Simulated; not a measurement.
The reference is C in the diamond structure (space group Fd-3m, No. 227; a = 3.572 Å).

(Cell as relaxed with PBE.)

Levels (PAW, earlier PAW set): PBE (420 eV, spin-orbit coupling left out); r2SCAN (500 eV, scalar-relativistic without spin-orbit coupling).

Each level relaxes its own structure.

```json
[
 {"base": "volume per atom", "PBE": "5.70 Å³", "r2SCAN": "5.64 Å³"},
 {"base": "lattice parameter a", "PBE": "3.572 Å", "r2SCAN": "3.560 Å"},
 {"base": "band gap", "PBE": "4.13 eV", "r2SCAN": "4.36 eV"}
]
```

It is then changed as follows: electrons 1.5×10^21 cm⁻³, on a uniform background at fixed cell.

| quantity | PBE | r2SCAN |
|---|---|---|
| gap character | indirect, Γ → a point along ⟨100⟩, about 1.3 Å⁻¹ from Γ | ? |
| Fermi level relative to the doped band's edge (positive inside the band; to 0.05 eV) | +0.25 eV | ? |
| gap between the host's bands | 4.12 eV | ? |

Question: Given the PBE results, estimate those of r2SCAN.

Answer: 
- gap character, r2SCAN: indirect, Γ → a point along ⟨100⟩, about 1.3 Å⁻¹ from Γ
- Fermi level relative to the doped band's edge (positive inside the band; to 0.05 eV), r2SCAN: +0.30 eV
- gap between the host's bands, r2SCAN: 4.35 eV

The Fermi levels from the band edge differ by no more than the 0.05 eV step to which they are rounded, so no real difference between the levels can be read from them; PBE's gap between the host's bands lies 0.23 eV below r2SCAN's; the two agree on the gap character. Neither level is exact; r2SCAN is the comparison here, not a measurement.

Carriers are added with a uniform compensating background; total energy and stress of such cells depend on the potential's zero and are not compared; many-body gap narrowing is missing at this level. Stability against distortions was not tested.
